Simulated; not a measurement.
Worked example: self-consistent single point of Tl (P-1, 2 atoms in the cell) in the unnamed code.

Level of theory: PBE (plane waves, PAW; the unnamed code).

The change in words: atoms moved at random. Reference geometry:
```xyz
2
Lattice="1.7165 -2.9731 0.0000 1.7165 2.9731 0.0000 0.0000 0.0000 5.4769" Properties=species:S:1:pos:R:3 pbc="T T T"
Tl     1.7165     0.9910     1.3692
Tl     1.7165    -0.9910     4.1077
```

Reference input (self-consistent single point, DFT, PBE, plane waves, default PAW files): kpoints.mp_grid.grid = 8 8 4; hamiltonian.xc = pbe; hamiltonian.pseudopotentials = {kind: paw} (the program's default PAW files); scf.occupations.method = gaussian; scf.occupations.width = 0.05 eV. This run's input differs from it in these lines:

Unnamed-code input:
```diff
@@ -7,4 +7,4 @@
   atoms:
-    - { symbol: Tl, position_ang: [1.716506, 0.991025, 1.369236] }
-    - { symbol: Tl, position_ang: [1.716506, -0.991025, 4.107708] }
+    - { symbol: Tl, position_ang: [1.704829, 0.999515, 1.376597] }
+    - { symbol: Tl, position_ang: [1.728183, -0.999515, 4.100347] }
 kpoints:
```

Log, with long lists cut:

```
SCF iter   1: F=—  HF=-22888.115470 eV  |F-HF|=—  |Δ(HF+E_count)|=         —  Δρ=8.87e-4  dr2=4.87e-4  ethr=1.77e-3  ⟨swp⟩=6.1  Hψ=11223  notcnv=0
all-band conjugate gradients solve this SCF's bands
preconditioner: auto → Kerker (q_TF=auto, 2.402 Å⁻¹)
SCF iter   2: F=—  HF=-22888.113804 eV  |F-HF|=—  |Δ(HF+E_count)|=   1.67e-3  Δρ=5.50e-4  dr2=2.20e-4  ethr=1.87e-6  ⟨swp⟩=2.0  Hψ=4613  notcnv=0
SCF iter   3: F=—  HF=-22888.113816 eV  |F-HF|=—  |Δ(HF+E_count)|=   1.16e-5  Δρ=1.43e-4  dr2=1.42e-5  ethr=8.48e-7  ⟨swp⟩=2.5  Hψ=3390  notcnv=0
SCF iter   4: F=—  HF=-22888.113815 eV  |F-HF|=—  |Δ(HF+E_count)|=   4.11e-7  Δρ=4.39e-5  dr2=1.30e-6  ethr=5.47e-8  ⟨swp⟩=2.4  Hψ=3949  notcnv=0
SCF iter   5: F=—  HF=-22888.113816 eV  |F-HF|=—  |Δ(HF+E_count)|=   6.25e-7  Δρ=1.60e-5  dr2=1.33e-7  ethr=4.99e-9  ⟨swp⟩=2.3  Hψ=3021  notcnv=0
SCF iter   6: F=-22888.113816 eV  HF=-22888.113816 eV  |F-HF|=3.31e-9  |Δ(HF+E_count)|=   5.51e-8  Δρ=3.04e-6  dr2=6.40e-9  ethr=3.85e-10  ⟨swp⟩=4.5  Hψ=7968  notcnv=0
SCF 1 converged in 6 iterations: F = -22888.113816 eV  dr2 = 6.40e-9
Free energy (F): -22888.113816 eV
Internal energy: -22888.110076 eV  (E = F + TS)
E sigma→0 (E₀):  -22888.111946 eV
Entropy (-TS):   -0.003740 eV (-1.870 meV/atom)
Fermi energy:    10.803203 eV
--- Forces (eV/Å), atoms counted from 1 ---
  atom   1  Tl    -0.02067260     0.01451404    -0.05536333
  atom   2  Tl     0.02067260    -0.01451404     0.05536333
--- Stress (GPa, compression-positive) ---
        5.028519      -0.165666      -0.000422
       -0.165666       4.795031      -0.000625
       -0.000422      -0.000625       4.718942
  P = ⅓ Tr σ = 4.8475 GPa (48.475 kbar)
  The stress holds the Pulay correction. Without it, at fixed plane waves, as pw.x and ABINIT print it: P = 4.8003 GPa
```

The run converged in 6 iterations. Against the reference run the free energy hardly moves (within 1 meV/atom), the pressure hardly changes (4.84 to 4.85 GPa) and the largest force goes from 0.000 to 0.061 eV/Å. Along z the forces pull the atoms back to their hcp sites, but in the plane they push them further away. No denser k-mesh was run, and with 8 × 8 × 4 points and 0.05 eV of smearing the in-plane forces of this metal may not be converged, so they don't show that hcp Tl is unstable.

The starting cell has typed, rounded lattice constants, without a prior relaxation at this level. Its lattice was rescaled by a random factor within 2.5 % of one. For this run, on top of that: atoms moved at random. With a pressure of about 5 GPa the cell is away from its equilibrium volume at this level. The unnamed code's pressure includes its estimate of the finite-basis (Pulay) stress.
